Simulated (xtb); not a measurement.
xtb 6.7.1, GFN1-xTB: Al(iBu)3 (CC(C)[CH2][Al]([CH2]C(C)C)[CH2]C(C)C), 40 atoms. The geometry is a generated start, not checked to be a minimum at this level.

```
Item                                                                                                           Result
------------------------  -------------------------------------------------------------------------------------------
run flags                                                                                                       --opt
method                                                                                                       GFN1-xTB
--acc                                                                                                     1 (default)
--etemp (K)                                                                                             300 (default)
detailed input (--input)  none: ANC optimiser, Lindh (1995) Hessian, microcycle=20, maxdispl=1.0, hlow=0.01 (default)
basis functions                                                                                                   112
valence electrons                                                                                                  78
```

Hardware: Intel Xeon 6 (Granite Rapids), 96 cores on 1 socket, 2 hardware threads a core, 3 L3 cache groups, 3 NUMA nodes.

Wall times, medians of two to five repeats, each run alone on the node (launch to exit). Processes are pinned to neighbouring cores unless said otherwise. Build: conda-forge: gfortran, OpenMP (GNU), OpenBLAS with its own threads. Other compilers and libraries give other times. Scratch files lie in a memory file system.

Measured so far:

```tsv
cores	layout	wall time
1	1 thread	0.86 s
2	2 threads, 1 BLAS thread	0.53 s
```

### Question
Still to be tried: 4 threads, 1 BLAS thread; 8 threads, 1 BLAS thread; 16 threads, 1 BLAS thread; 32 threads, 1 BLAS thread. At which core count does adding cores stop paying, taking 50 % parallel efficiency as the bar?

### Answer
Efficiency, counted from 1 core, stays above one half up to 4 cores and is 40 % at 8. The time still falls a little from 8 cores (0.27 s) to 16 (0.23 s), and is level from there to 32 (0.22 s) within the scatter of repeats. The largest part on 32 cores, geometry optimisation, takes 0.79 s on 1 and 0.18 s there.

| cores | layout | wall time | speed-up over 1 | efficiency | core-seconds |
|---|---|---|---|---|---|
| 1 | 1 thread | 0.86 s | 1.0× | 100 % | 0.86 |
| 2 | 2 threads, 1 BLAS thread | 0.53 s | 1.6× | 82 % | 1.1 |
| 4 | 4 threads, 1 BLAS thread | 0.35 s | 2.4× | 61 % | 1.4 |
| 8 | 8 threads, 1 BLAS thread | 0.27 s | 3.2× | 40 % | 2.2 |
| 16 | 16 threads, 1 BLAS thread | 0.23 s | 3.8× | 24 % | 3.7 |
| 32 | 32 threads, 1 BLAS thread | 0.22 s | 3.9× | 12 % | 7.1 |
